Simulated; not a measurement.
Model: C(111) 1x1 surface, 12 top atoms, 3 bilayers, bottom bilayer H-capped and fixed, every top atom capped by H; cell 7.5 x 8.7 Å; about 5 Å thick over the host's atoms, 36 atoms held. Computed with PBE-D3(BJ) (plane waves to 420 eV, PAW). k mesh 2 x 1 x 1. The slab states were run without spin polarisation. No spin-orbit coupling. No Hubbard U. Slab thickness, cell and mesh are as stated and are not converged limits. Energies are static: no zero-point or thermal part. Each state was relaxed from one prepared geometry.

End state of this step: the surface fragment of WF6 exchanges a second ligand with a neighbouring C-H group. Atoms near the product:

```
atom    x (Å)   y (Å)   z (Å)
-----  ------  ------  ------
C(0)   -0.001  -0.001   6.734
H(14)  -0.033  -0.024   7.836
H(15)  -0.622   1.337   9.915
H(30)  -0.096   4.399   7.790
H(47)  -3.690   2.131   7.773
C(64)  -2.514  -0.004   6.712
C(65)  -1.256   2.172   6.706
C(66)  -1.255   0.722   6.222
H(78)  -2.516   0.004   7.817
H(79)  -1.285   2.174   7.805
H(95)  -1.260  -2.188   7.816
W(a0)   1.909   3.274   8.673
F(a2)   1.395   4.923   9.379
F(a3)   3.623   3.739   9.273
F(a4)   0.195   2.776   9.367
F(a5)   2.389   1.577   9.309
F(a6)  -1.132   0.547  10.002
```

Question: What energy does it take to move HF into the gas, one a cell, with the surface relaxed behind it, and what are its closest contacts before it leaves?

Answer: 0.30 eV. Its closest contacts to the rest of the cell: H(15)...F(a4) 1.74 Å, H(15)...H(79) 2.37 Å, F(a6)...H(14) 2.49 Å.
